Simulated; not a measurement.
Reference: Na2S (Fm-3m), PBEsol, rigid bands (plane waves, PAW, scalar-relativistic); geometry: cell and atoms relaxed with PBEsol.

```
Na2S
1.0
    0.00000     3.25088     3.25088
    3.25088     0.00000     3.25088
    3.25088     3.25088     0.00000
Na S
2 1
Cartesian
  1.62544   1.62544   1.62544
  4.87633   4.87633   4.87633
  0.00000   0.00000   0.00000
```

The band gap comes out as 2.43 eV and the electron conductivity mass is 0.29 mₑ. The hole conductivity mass comes out as 2.8 mₑ and the Seebeck coefficient, n-type 1e19 cm⁻³ is -151 μV/K.

Problem. Swap Na for Rb, keeping the structure type. How do these values move?

Solution. Rb₂S (Fm-3m): volume per atom 22.9 to 37.7 Å³; band gap falls (2.43 eV to 2.00 eV); electron conductivity mass rises (0.29 mₑ to 0.34 mₑ); hole conductivity mass rises (2.8 mₑ to 4.1 mₑ); Seebeck coefficient, n-type 1e19 cm⁻³ rises in size (-151 μV/K to -169 μV/K).

Problem. Replace Na by K on the same sites and relax. What happens?

Solution. K$_{2}$S (Fm-3m): volume per atom 22.9 to 32.9 Å³; band gap stays about the same (2.43 eV to 2.35 eV); electron conductivity mass rises (0.29 mₑ to 0.36 mₑ); hole conductivity mass rises (2.8 mₑ to 12.0 mₑ); Seebeck coefficient, n-type 1e19 cm⁻³ rises in size (-151 μV/K to -175 μV/K).

Problem. Replace Na by Li on the same sites and relax. What happens?

Solution. Li$_{2}$S (Fm-3m): volume per atom 22.9 to 15.1 Å³; band gap rises (2.43 eV to 3.20 eV); electron conductivity mass rises (0.29 mₑ to 0.40 mₑ); hole conductivity mass falls (2.8 mₑ to 1.12 mₑ); Seebeck coefficient, n-type 1e19 cm⁻³ rises in size (-151 μV/K to -278 μV/K).

Moves up to 5 % count as about the same. Masses are for dilute carriers at 300 K, harmonic means over directions unless an axis is named. Seebeck coefficients are for the stated density at 300 K, with one relaxation time for all states and whether or not that doping can be reached. Spin-orbit coupling is left out.

Formula and space group known from diffraction (Crystallography Open Database), not checked to be the room-temperature form: K2S (Fm-3m), Li2S (Fm-3m), Na2S (Fm-3m), Rb2S (Fm-3m).
